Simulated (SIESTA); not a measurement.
SIESTA run on a (110) slab of W (cut from a parent of space group no. 229; 10 atoms in the cell): self-consistent single point.

Computed with GGA PBE, numerical atomic orbitals DZP, PseudoDojo PBE standard norm-conserving potentials (rewritten from UPF to PSML) in SIESTA.

The change in words: 10 atoms deep slab. Reference geometry:
```xyz
3
Lattice="2.7230 0.0000 0.0000 -3.6306 2.5672 0.0000 0.0000 0.0000 18.4466" Properties=species:S:1:pos:R:3 pbc="T T T"
W      0.0000     0.0000     7.0000
W      0.9077     1.2836     9.2233
W      0.0000     0.0000    11.4466
```

Reference input (self-consistent single point, DFT, GGA PBE, numerical atomic orbitals DZP, PseudoDojo PBE standard norm-conserving potentials (rewritten from UPF to PSML)): XC.functional = GGA; XC.authors = PBE; potentials = PseudoDojo PBE standard; PAO.BasisSize = DZP; PAO.EnergyShift = 0.01 Ry; MeshCutoff = 350 Ry; kgrid.MonkhorstPack = 9 9 1; OccupationFunction = FD; ElectronicTemperature = 1160.45 K; MaxSCFIterations = 150; SCF.Mixer.Method = Broyden; SCF.Mixer.Weight = 0.2. This run's input differs from it in these lines:

```diff
@@ -4,3 +4,3 @@
 
-NumberOfAtoms                3
+NumberOfAtoms                10
 NumberOfSpecies              1
@@ -13,3 +13,3 @@
     -3.630609000    2.567229000    0.000000000
-     0.000000000    0.000000000   18.446601000
+     0.000000000    0.000000000   34.009616000
 %endblock LatticeVectors
@@ -17,5 +17,12 @@
 %block AtomicCoordinatesAndAtomicSpecies
-     0.000000000    0.000000000    7.000005468  1
-     0.907652500    1.283614500    9.223300500  1
-     0.000000000    0.000000000   11.446595532  1
+     0.000000000    0.000000000    6.999995204  1
+     0.907652500    1.283614500    9.223305830  1
+     0.000000000    0.000000000   11.446616457  1
+     0.907652500    1.283614500   13.669893074  1
+     0.000000000    0.000000000   15.893203701  1
+     0.907652500    1.283614500   18.116514328  1
+     0.000000000    0.000000000   20.339824955  1
+     0.907652500    1.283614500   22.562999543  1
+     0.000000000    0.000000000   24.786310170  1
+     0.907652500    1.283614500   27.009620796  1
 %endblock AtomicCoordinatesAndAtomicSpecies
```

Log, with long lists cut:

```
        iscf     Eharris(eV)        E_KS(eV)     FreeEng(eV)     dDmax    Ef(eV) dHmax(eV)
   scf:    1   -20579.612467   -20621.110098   -20621.259894  1.183526 -2.106245 16.115296
   scf:    2   -18906.410181   -20068.243877   -20068.501097  0.477283 -3.090874224.249446
   scf:    3   -20457.703199   -20614.929470   -20615.100672  0.544549 -2.660171 37.305953
   scf:    4   -20613.511888   -20617.313727   -20617.465043  0.137985 -2.696395 26.661173
   scf:    5   -20630.663088   -20625.836044   -20626.024053  0.099949 -3.010148 16.560967
   [... 141 lines left out ...]
   scf:  147   -20628.602826   -20628.602824   -20628.810586  0.000025 -3.267426  0.003401
   scf:  148   -20628.602820   -20628.602822   -20628.810586  0.000028 -3.267431  0.004879
   scf:  149   -20628.602821   -20628.602822   -20628.810586  0.000024 -3.267436  0.004178
   scf:  150   -20628.602826   -20628.602825   -20628.810586  0.000035 -3.267420  0.005222
SCF_NOT_CONV: SCF did not converge in maximum number of steps (required).
SCF_NOT_CONV: SCF did not converge in maximum number of steps (required).
Geom step, scf iteration, dDmax, dHmax:    0   150      0.000035     0.000384
Geom step, scf iteration, dDmax, dHmax:    0   150      0.000035     0.000384

ABNORMAL_TERMINATION
ABNORMAL_TERMINATION
Stopping Program from Node:    0
Stopping Program from Node:    0
```

The run ended unconverged after 150 iterations. 

The starting cell has typed, rounded lattice constants, without a prior relaxation at this level. The slab is cut from that crystal, and its faces are unrelaxed. Its lattice was rescaled by up to half a per cent. Values carry the incompleteness of an atom-centred basis.

Cost on one core of a shared machine: roughly 30 min.
